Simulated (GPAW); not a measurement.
```xyz
6
Lattice="5.2760 0.0000 0.0000 0.0000 6.3712 0.0000 0.0000 0.0000 3.9997" Properties=species:S:1:pos:R:3 pbc="T T T"
Te     1.1648     2.3614     0.0069
Te     4.0886     4.0295     0.0108
Te     3.8076     0.8215     1.9862
Te     1.4727     5.5792     1.9958
Ru     0.0459    -0.0643     0.0564
Ru     2.6103     3.2006     1.9435
```

Level of theory: PBEsol, GPAW PAW datasets PBEsol (made by gpaw-setup) (plane waves; GPAW).

The set-up and first iterations of a GPAW log for Te₂Ru (P1, 6 atoms in the cell):

```
Input parameters:
  convergence: {bands: -2,
                density: 1e-05}
  kpts: {gamma: True,
         size: (3, 3, 4)}
  maxiter: 100
  mode: {ecut: 600,
         name: pw}
  nbands: -4
  occupations: {name: fermi-dirac,
                width: 0.01}
  symmetry: {symmorphic: False,
             tolerance: 0.0005}
  xc: PBEsol

species:
  Te:
    name: Tellurium
    Z: 52.0
    valence: 6
    core: 46
    charge: 0.0
    file: Te.PBEsol.gz

    # Using partial waves for Te as LCAO basis

  Ru:
    name: Ruthenium
    Z: 44.0
    valence: 16
    core: 28
    charge: 0.0
    file: Ru.PBEsol.gz

    # Using partial waves for Ru as LCAO basis

Reference energy: -985211.711805  # eV

Spin-paired calculation

Convergence criteria:
 Maximum [total energy] change in last 3 cyles: 0.0005 eV / valence electron
 Maximum integral of absolute [dens]ity change: 1e-05 electrons / valence electron
   [... lines left out ...]
  Linear mixing parameter: 0.05
  old densities: 5
  Damping of long wavelength oscillations: 50

Hamiltonian:
  XC and Coulomb potentials evaluated on a 60*72*48 grid
  External potential:
    NoExternalPotential

XC parameters: PBEsol with 2 nearest neighbor stencil

Number of atoms: 6
Number of atomic orbitals: 42
Number of bands in calculation: 32
Number of valence electrons: 56
Bands to converge: 30

Density initialized from atomic densities
  32 bands from LCAO basis set

Atomic positions and initial magnetic moments

Positions:
   0 Te     1.164813    2.361380    0.006884    ( 0.0000,  0.0000,  0.0000)
   1 Te     4.088609    4.029468    0.010847    ( 0.0000,  0.0000,  0.0000)
   2 Te     3.807600    0.821544    1.986196    ( 0.0000,  0.0000,  0.0000)
   3 Te     1.472724    5.579192    1.995847    ( 0.0000,  0.0000,  0.0000)
   4 Ru     0.045859   -0.064279    0.056352    ( 0.0000,  0.0000,  0.0000)
   5 Ru     2.610324    3.200629    1.943479    ( 0.0000,  0.0000,  0.0000)

Unit cell:
           periodic     x           y           z      points  spacing
  1. axis:    yes    5.275972    0.000000    0.000000    30     0.1759
  2. axis:    yes    0.000000    6.371174    0.000000    36     0.1770
  3. axis:    yes    0.000000    0.000000    3.999734    24     0.1667

  Lengths:   5.275972   6.371174   3.999734
  Angles:   90.000000  90.000000  90.000000

Effective grid spacing dv^(1/3) = 0.1731
     iter     time        total  log10-change:
                         energy   eigst   dens
iter:   1 --:--:--   -37.847194   +0.47
iter:   2 --:--:--   -37.981778   -0.63  -1.18
iter:   3 --:--:--   -37.627470   -1.80  -1.19
iter:   4 --:--:--   -37.390602   -1.38  -1.30
iter:   5 --:--:--   -37.274440   -2.15  -1.97
iter:   6 --:--:--   -37.270481   -2.16  -2.13
iter:   7 --:--:--   -37.331552   -1.81  -2.10
iter:   8 --:--:--   -37.284723   -3.13  -2.14
iter:   9 --:--:--   -37.276772   -3.77  -2.30
iter:  10 --:--:--   -37.253944   -2.42  -2.36
iter:  11 --:--:--   -37.254910c  -3.21  -2.82
iter:  12 --:--:--   -37.256112c  -3.42  -2.82
iter:  13 --:--:--   -37.255609c  -3.90  -2.85
iter:  14 --:--:--   -37.254011c  -3.71  -2.88
```

Will this run converge, and how will it end?

The run converged in 28 iterations. Its thresholds were met; that alone does not show that basis and mesh suffice. It ends on: free energy E − TS (from the program's reference atoms) -37.2540 eV; top of the valence band (on the code's own zero) 9.24 eV; gap on the k-point mesh 0.46 eV; pressure 0.13 GPa; largest force (vector length) 1.619 eV/Å. The log goes on:

```
iter:  15 --:--:--   -37.254062c  -4.49  -3.59
   [... 8 lines left out ...]
iter:  24 --:--:--   -37.254025c  -6.29  -4.29
iter:  25 --:--:--   -37.254024c  -6.63  -4.65
iter:  26 --:--:--   -37.254024c  -7.12  -4.62
iter:  27 --:--:--   -37.254024c  -7.03  -4.98
iter:  28 --:--:--   -37.254024c  -7.54c -5.07c
Converged after 28 iterations.

Dipole moment: (-1.577500, 2.931828, -1.976476) |e|*Ang

Energy contributions relative to reference atoms: (reference = -985211.711805)

Kinetic:        +28.668418
Potential:      -28.828459
External:        +0.000000
XC:             -36.779975
Entropy (-ST):   -0.000000
Local:           -0.314008
SIC:             +0.000000
--------------------------
Free energy:    -37.254024
Extrapolated:   -37.254024

Showing only first 2 kpts
 Kpt  Band  Eigenvalues  Occupancy
  0    26      8.30244    2.00000
  0    27      8.68086    2.00000
  0    28     10.06996    0.00000
  0    29     10.35845    0.00000

  1    26      8.59578    2.00000
  1    27      8.73065    2.00000
  1    28     10.41584    0.00000
  1    29     10.56033    0.00000

Fermi level: 9.45853

Gap: 0.459 eV
Transition (v -> c):
  (s=0, k=12, n=27, [0.33, 0.00, 0.00]) -> (s=0, k=6, n=28, [0.00, 0.33, 0.50])
Direct/indirect transitions are different
Direct gap: 1.077 eV
   [... lines left out ...]
Energy (eV): -37.254024

Forces in eV/Ang:
  0 Te   -0.24248   -0.37151   -0.42883
  1 Te    0.09760   -0.03259   -0.43473
  2 Te    0.11140    0.33062    0.38717
  3 Te    0.32303   -1.01103    0.48848
  4 Ru   -0.66726    1.18102   -0.88312
  5 Ru    0.37762   -0.09663    0.87099

Stress tensor:
    -0.000931    -0.002411    -0.001489
    -0.002411     0.005583     0.000421
    -0.001489     0.000421    -0.007159
Stress (GPa, Voigt): [-0.1492  0.8945 -1.1469  0.0674 -0.2385 -0.3863]
```

For comparison: a first run was changed to give this one (atoms moved at random), and from it to this one the free energy rises by 25.1 meV/atom, the pressure goes from -0.56 to 0.13 GPa, the largest force goes from 0.121 to 1.619 eV/Å and the gap on the mesh moves little (0.454 to 0.459 eV).

The starting cell comes from a database of computed structures (which also holds hypothetical and non-ambient phases and stackings), without a prior relaxation at this level. Its lattice was rescaled by a random factor within 2.5 % of one. For this run, on top of that: atoms moved at random. Spin-orbit coupling is off. Forces in this geometry exceed 1 eV/Å.

The run was DFT PBEsol, plane waves, GPAW PAW datasets PBEsol (made by gpaw-setup). Main settings of its input:

| key | value |
|---|---|
| mode | pw |
| ecut | 600 eV |
| xc | PBEsol |
| kpts | 3 3 4 |
| mesh shift (steps) | 0 0 0 |
| occupations.name | fermi-dirac |
| occupations.width | 0.01 eV |
| nbands | -4 |
| convergence.density | 1e-05 e/electron |
| convergence.bands | -2 |
| symmetry.symmorphic | false |
| symmetry.tolerance | 0.0005 |
